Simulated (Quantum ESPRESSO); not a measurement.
**Convergence test for Ge₄Ir (P3_121, 15 atoms in the cell)**

```
Ge4Ir
1.0
    6.23473     0.00000     0.00000
   -3.11736     5.39944     0.00000
    0.00000     0.00000     7.79996
Ge Ir
12 3
Direct
  0.00000   0.61598   0.66667
  0.38402   0.38402   0.00000
  0.61598   0.00000   0.33333
  0.00000   0.07452   0.66667
  0.92548   0.92548   0.00000
  0.07452   0.00000   0.33333
  0.78043   0.26152   0.88278
  0.73848   0.51891   0.21611
  0.48109   0.21957   0.54945
  0.26152   0.78043   0.11722
  0.51891   0.73848   0.78389
  0.21957   0.48109   0.45055
  0.68300   0.68300   0.50000
  0.31700   0.00000   0.83333
  0.00000   0.31700   0.16667
```

Computed with PBEsol, PSlibrary PAW (PBE) pseudopotentials (plane waves; Quantum ESPRESSO 7.5).

The starting cell comes from a database of computed structures (which also holds hypothetical and non-ambient phases and stackings), without a prior relaxation at this level. Spin polarisation is off.

Held fixed: ecutwfc = 35 Ry; ecutrho = 350 Ry; occupations = smearing; smearing = cold; degauss = 0.0099958 Ry; input_dft = pbesol; potentials = {Ge: Ge.pbe-n-kjpaw_psl.1.0.0.UPF, Ir: Ir.pbe-n-kjpaw_psl.1.0.0.UPF}; K_POINTS = automatic 5 5 4 0 0 0.

ΔF is the free energy per atom less that of the last row (1e-13 Ry).

```csv
conv_thr,ΔF (meV/atom),pressure (GPa),largest force (eV/Å),iterations
0.0001 Ry,0.03,-0.91,0.190,8
1e-05 Ry,0.00,-0.54,0.187,9
1e-07 Ry,0.00,-0.44,0.185,11
1e-09 Ry,0.00,-0.46,0.185,12
1e-10 Ry,0.00,-0.46,0.185,12
1e-11 Ry,0.00,-0.46,0.185,14
1e-13 Ry,0.00,-0.46,0.185,18
```

Energy within 10 meV/atom of the last row: from conv_thr = 0.0001 Ry on, the coarsest one.

Largest force within 0.02 eV/Å of the last row: from conv_thr = 0.0001 Ry on, the coarsest one. The value it settles on is 0.185 eV/Å at this level of theory and with the other settings as held.

Left out of this page: 1 run of the series outside the window shown, repeating another row's setting, or not comparable.
